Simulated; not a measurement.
An ideal cubic perovskite cell is held by its symmetry; such compounds can tilt or shift off centre at room temperature. The starting structures come from a database of crystals and need not be the phases stable at ambient conditions.

The first run of each system starts from parallel moments on all its atoms from V to Ni; any other order comes from its own run or couplings.

Consider the following.

```
CELL_PARAMETERS angstrom
      4.18268     0.00000     0.00000
      0.00000     4.18268     0.00000
      0.00000     0.00000     4.18268
ATOMIC_POSITIONS crystal
  K  0.50000 0.50000 0.50000
  Mn 0.00000 0.00000 0.00000
  F  0.50000 0.00000 0.00000
  F  0.00000 0.50000 0.00000
  F  0.00000 0.00000 0.50000
```

Space group of this cell: Pm-3m, cubic perovskite. The cell is taken as given; by PBEsol+U its mean pressure is 1.4 GPa.

Signs of the converged moments (0: under 0.4 μB), in the order of the atoms: 0 + 0 0 0.

All runs by the program, plane waves and PAW, couplings at constrained moments in the imposed ferromagnetic order; the base is PBEsol+U (Mn 3.9 eV), and U stays unless a row says otherwise.

J is given for unit vectors with both (i,j) and (j,i) in the sum; positive is ferromagnetic.

```
run                           moment of Mn2 (μB, in a sphere of 0.41 times the shortest bond)  J to Mn2 at 4.18 Å in the base (meV)
----------------------------  ---------------------------------------------------------------  ------------------------------------
base (gap)                                                                               4.20                                  -2.0
LDA in place of PBEsol (gap)                                                             4.19                                   [?]
PBE in place of PBEsol (gap)                                                             4.21                                  -2.0
U_eff moved by +1 eV (gap)                                                               4.21                                  -1.3
U_eff moved by -1 eV (gap)                                                               4.19                                  -2.8
lattice scaled by 0.98 (gap)                                                             4.15                                  -3.0
lattice scaled by 1.02 (gap)                                                             4.25                                  -1.2
```

Q: Some entries are withheld; supply them.

A: 
- LDA in place of PBEsol (gap), J to Mn2 at 4.18 Å in the base (meV): -3.1
